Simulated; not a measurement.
Take Cu₃SbS₄ (space group I-42m, No. 121) as the base.

```
Cu3SbS4
1.0
   -2.66991     2.66991     5.31753
    2.66991    -2.66991     5.31753
    2.66991     2.66991    -5.31753
S Sb Cu
4 1 3
Cartesian
  1.24389   1.24389   3.89442
  1.24389  -1.24389   6.74065
  1.42602   1.42602  -1.42311
 -1.24389   1.24389   6.74065
  0.00000   0.00000   0.00000
  2.66991   0.00000   2.65877
  0.00000   2.66991   2.65877
  0.00000   0.00000   5.31753
```

Calculations: DFT with PBEsol, PAW potentials and a 420 eV plane-wave cutoff, without spin-orbit coupling.

For the base:

The pressure is 0.0 GPa. The band gap comes out as zero.

One thing is altered: an isotropic linear strain of +3.00 %, atoms relaxed at fixed cell.

**Question.** What happens to the energy relative to the base, pressure and band gap?

**Answer.** The energy grows by 35 meV/atom; the pressure (mean of the normal stresses, compression positive) goes from zero to -5.9 GPa; the band gap stays zero.

Spin-orbit coupling, missing from the scalar runs, can matter with Sb. Whether these cells are dynamically stable was not tested. All final runs are without spin polarisation.
